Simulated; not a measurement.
We look at the energy of the reaction as written. Reaction: 1/4 cell B + 3/4 C (graphite) → cell A. Negative: the products are lower in energy.

Cell A: a slab of Co (hcp, P6₃/mmc) cut along (0001), 9 atoms, hexagonal cell of 2.47 Å (5.3 Å²), symmetry P3m1 within 0.02 Å, 15.2 Å thick under 16 Å of vacuum, in-plane vectors held at the crystal's; planes from bottom to top: Co × 8 | C, its two faces unlike (dipole correction applied); added, foreign or displaced atoms, above the top plane: C bound to 3 Co at 1.78 Å; spin state with PBE: parallel moments, net moment 11.7 μB a cell, k-point mesh 21×21×1.
```yaml
crystal:
  lattice:
    - [2.46924, 0.00000, 0.00000]
    - [1.23462, 2.13843, 0.00000]
    - [0.00000, 0.00000, 31.24980]
  atoms:
    - { symbol: Co, position: [0.66667, 0.66667, 0.25609] }
    - { symbol: Co, position: [0.00000, 0.00000, 0.31878] }
    - { symbol: Co, position: [0.66667, 0.66667, 0.38357] }
    - { symbol: Co, position: [0.00000, 0.00000, 0.44722] }
    - { symbol: Co, position: [0.66667, 0.66667, 0.51117] }
    - { symbol: Co, position: [0.00000, 0.00000, 0.57531] }
    - { symbol: Co, position: [0.66667, 0.66667, 0.63864] }
    - { symbol: Co, position: [0.00000, 0.00000, 0.70660] }
    - { symbol: C, position: [0.66667, 0.66667, 0.74097] }
```

Cell B: a slab of Co (hcp, P6₃/mmc) cut along (0001), 33 atoms, hexagonal cell of 4.94 Å (21.1 Å²), symmetry P3m1 within 0.02 Å, 14.9 Å thick under 16 Å of vacuum, in-plane vectors held at the crystal's; planes from bottom to top: Co4 × 8 | C, its two faces unlike (dipole correction applied); added, foreign or displaced atoms, above the top plane: C bound to 3 Co at 1.77 Å; spin state with PBE: parallel moments, net moment 49.5 μB a cell, k-point mesh 8×8×1.
```
CELL_PARAMETERS angstrom
      4.93848     0.00000     0.00000
      2.46924     4.27685     0.00000
      0.00000     0.00000    31.24980
ATOMIC_POSITIONS crystal
  Co 0.83335 0.33330 0.25644
  Co 0.33333 0.33333 0.25644
  Co 0.83335 0.83335 0.25644
  Co 0.33330 0.83335 0.25644
  Co 0.00000 0.00000 0.31914
  Co 0.50002 0.99996 0.31916
  Co 0.99996 0.50002 0.31916
  Co 0.50002 0.50002 0.31916
  Co 0.83332 0.33336 0.38390
  Co 0.33333 0.33333 0.38389
  Co 0.83332 0.83332 0.38390
  Co 0.33336 0.83332 0.38390
  Co 0.00000 0.00000 0.44753
  Co 0.50002 0.99996 0.44749
  Co 0.99996 0.50002 0.44749
  Co 0.50002 0.50002 0.44749
  Co 0.83339 0.33321 0.51151
  Co 0.33333 0.33333 0.51186
  Co 0.83339 0.83339 0.51151
  Co 0.33321 0.83339 0.51151
  Co 0.00000 0.00000 0.57542
  Co 0.50015 0.99969 0.57538
  Co 0.99969 0.50015 0.57538
  Co 0.50015 0.50015 0.57538
  Co 0.83423 0.33155 0.63969
  Co 0.33333 0.33333 0.63929
  Co 0.83423 0.83423 0.63969
  Co 0.33155 0.83423 0.63969
  Co 0.00000 0.00000 0.70205
  Co 0.50587 0.98827 0.70343
  Co 0.98827 0.50587 0.70343
  Co 0.50587 0.50587 0.70343
  C  0.33333 0.33333 0.73478
```

Reference: C (graphite, P6₃/mmc), 4 atoms in the cell, k-point mesh 18×18×6 on the run's own vectors. Conventional cell: a = 2.465 Å, b = 2.465 Å, c = 6.742 Å, α = 90.00°, β = 90.00°, γ = 120.00°.

Computed with an electronic-structure code (plane waves, PAW), the program's default PAW set, cutoff 420 eV. The structures are at rest with PBE+D3(BJ), within the held lattices; other levels are single points on them. Neutral cells; Fermi-Dirac smearing of at most 0.10 eV in the solids, energies taken to zero width. The lattices are those relaxed with PBE+D3(BJ), so at other levels the solids can be strained, which adds to the spread. Larger cells are relaxed from a start prepared with the learned potential CHGNet, on a coarser mesh till forces fall under 0.03 eV/Å, which some starts already meet. A dispersion term (D3(BJ), or D4 for r2SCAN) was computed beside these levels and is taken off wherever the name lacks it. Space groups of crystals are read within 0.01 Å. Static lattices, no vibrational contributions. No structure search was made; lower ones may exist. Spin states are those reached from the starting moments, not proven ground states. No correction for cell size. The cells' k-point meshes differ in density, so the last digit is unsettled. Cell A has symmetry P3m1 within 0.02 Å and got no random move, so less symmetric positions, which may lie lower, weren't tried. Cell B has symmetry P3m1 within 0.02 Å and got no random move, so less symmetric positions, which may lie lower, weren't tried.

**Question.** What value does PBE give?

**Answer.** 2.17 eV, for 1/4 cell B + 3/4 C (graphite) → cell A.

**Question.** What do the other levels give, and how wide is the spread?

**Answer.** 
```json
[
 {"Method": "PBE+D3(BJ)", "value (eV)": "2.09", "less PBE": "-0.08"}
]
```

The levels shown span only 0.08 eV, too little to tell them apart.

The program is a quantum-chemistry and plane-wave code.
